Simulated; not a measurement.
(Zn,Cd)SiP2: CdZn3P8Si4

A 16-atom cell of (Zn,Cd)SiP2 started in the chalcopyrite structure, site fractions Zn 0.750, Cd 0.250, short-range order -0.33 among the nearest mixed sites of the first mixed sublattice (0 is random, a negative value favours unlike neighbours), space group P-4 at the end, an ordered arrangement that its symmetry holds.

The numbers are results of PBE (plane waves to 420 eV, PAW), not measurements. Scalar-relativistic, without spin–orbit coupling; PBE gaps are too small against experiment. Its k-point mesh 4×4×2, Fermi–Dirac width 0.01 eV.

* **volume per atom**: 19.92 Å³
* **P–Si bonds (within 1.22 times the sum of covalent radii)**: 2.272 Å on average, from 2.268 to 2.278 (16)
* **P–Zn bonds (within 1.22 times the sum of covalent radii)**: 2.401 Å on average, from 2.397 to 2.409 (12)
* **Cd–P bonds (within 1.22 times the sum of covalent radii)**: 2.519 Å on average, from 2.519 to 2.519 (4)
* **PBE gap over the mesh and listed points off it**: 1.39 eV

```xyz
16
Lattice="5.4908 0.0000 0.0000 0.0000 5.4908 0.0000 0.0000 0.0000 10.5707" Properties=species:S:1:pos:R:3 pbc="T T T"
Zn     0.0000     0.0000    -0.0414
Zn     2.7454     2.7454     5.3268
Cd     0.0000     2.7454     2.6427
Zn     2.7454     0.0000     7.9280
Si     0.0000     0.0000     5.3217
Si     2.7454     2.7454    -0.0363
Si     2.7454     0.0000     2.6427
Si     0.0000     2.7454     7.9280
P      1.2614     1.3784     6.6246
P      3.9569     4.1757     1.2476
P      4.1238     1.4840     9.2315
P      1.4303     4.2792     4.0377
P      1.5338     1.3151     1.2476
P      4.2294     4.1123     6.6246
P      4.0605     1.2116     4.0377
P      1.3669     4.0067     9.2315
```
